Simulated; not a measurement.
Start of a relaxation of (InSb)14/(CdTe)6 zinc blende (110) superlattice on InSb (the substrate's cell is 0.3 % off cubic on its mesh, so the two in-plane strains differ):

```xyz
40
Lattice="4.6965 0.0000 0.0000 0.0000 6.6248 0.0000 0.0000 0.0000 46.9286" Properties=species:S:1:pos:R:3 pbc="T T T"
In     0.0000     0.0000     0.0000
Sb     2.3482     1.6562     0.0000
In     2.3482     3.3124     2.3482
Sb     0.0000     4.9686     2.3482
In     0.0000     0.0000     4.6965
Sb     2.3482     1.6562     4.6965
In     2.3482     3.3124     7.0447
Sb     0.0000     4.9686     7.0447
In     0.0000     0.0000     9.3929
Sb     2.3482     1.6562     9.3929
In     2.3482     3.3124    11.7412
Sb     0.0000     4.9686    11.7412
In     0.0000     0.0000    14.0894
Sb     2.3482     1.6562    14.0894
In     2.3482     3.3124    16.4377
Sb     0.0000     4.9686    16.4377
In     0.0000     0.0000    18.7859
Sb     2.3482     1.6562    18.7859
In     2.3482     3.3124    21.1341
Sb     0.0000     4.9686    21.1341
In     0.0000     0.0000    23.4823
Sb     2.3482     1.6562    23.4823
In     2.3482     3.3124    25.8306
Sb     0.0000     4.9686    25.8306
In     0.0000     0.0000    28.1788
Sb     2.3482     1.6562    28.1788
In     2.3482     3.3124    30.5271
Sb     0.0000     4.9686    30.5271
Cd     0.0000     0.0000    32.8723
Te     2.3482     1.6562    32.8723
Cd     2.3482     3.3124    35.2145
Te     0.0000     4.9686    35.2145
Cd     0.0000     0.0000    37.5567
Te     2.3482     1.6562    37.5567
Cd     2.3482     3.3124    39.8989
Te     0.0000     4.9686    39.8989
Cd     0.0000     0.0000    42.2411
Te     2.3482     1.6562    42.2411
Cd     2.3482     3.3124    44.5834
Te     0.0000     4.9686    44.5834
```

Level of theory: PBE (plane waves to 420 eV, PAW). Scalar-relativistic, without spin–orbit coupling. Its k-point mesh 7×5×1, Fermi–Dirac width 0.01 eV.

Held fixed: cell quantities a, b, angles; free forces relaxed under 0.02 eV/Å.

Question: What does it relax into, and how much energy is released?

Answer: The energy falls by 0.064 eV, and the end has space group Pmn2_1, which the start had and the run cannot lower.

```xyz
40
Lattice="4.6965 0.0000 0.0000 0.0000 6.6248 0.0000 0.0000 0.0000 46.9048" Properties=species:S:1:pos:R:3 pbc="T T T"
In     0.0000     0.0301     0.0786
Sb     2.3482     1.6553    -0.0400
In     2.3482     3.2397     2.3355
Sb     0.0000     4.9003     2.3465
In     0.0000    -0.0516     4.6851
Sb     2.3482     1.6056     4.6964
In     2.3482     3.2628     7.0409
Sb     0.0000     4.9196     7.0361
In     0.0000    -0.0480     9.3830
Sb     2.3482     1.6089     9.3891
In     2.3482     3.2660    11.7353
Sb     0.0000     4.9229    11.7328
In     0.0000    -0.0456    14.0802
Sb     2.3482     1.6112    14.0834
In     2.3482     3.2668    16.4314
Sb     0.0000     4.9235    16.4282
In     0.0000    -0.0464    18.7763
Sb     2.3482     1.6105    18.7788
In     2.3482     3.2644    21.1286
Sb     0.0000     4.9213    21.1225
In     0.0000    -0.0496    23.4707
Sb     2.3482     1.6072    23.4755
In     2.3482     3.2608    25.8265
Sb     0.0000     4.9180    25.8152
In     0.0000    -0.0727    28.1760
Sb     2.3482     1.5880    28.1651
In     2.3482     3.3424    30.4330
Sb     0.0000     4.9676    30.5516
Cd     0.0000     0.0439    32.8082
Te     2.3482     1.7376    32.8668
Cd     2.3482     3.4411    35.1996
Te     0.0000     5.0855    35.2128
Cd     0.0000     0.1122    37.5541
Te     2.3482     1.7634    37.5264
Cd     2.3482     3.4246    39.8623
Te     0.0000     5.0758    39.8900
Cd     0.0000     0.1288    42.2167
Te     2.3482     1.7731    42.2036
Cd     2.3482     3.3563    44.6082
Te     0.0000     5.0500    44.5496
```
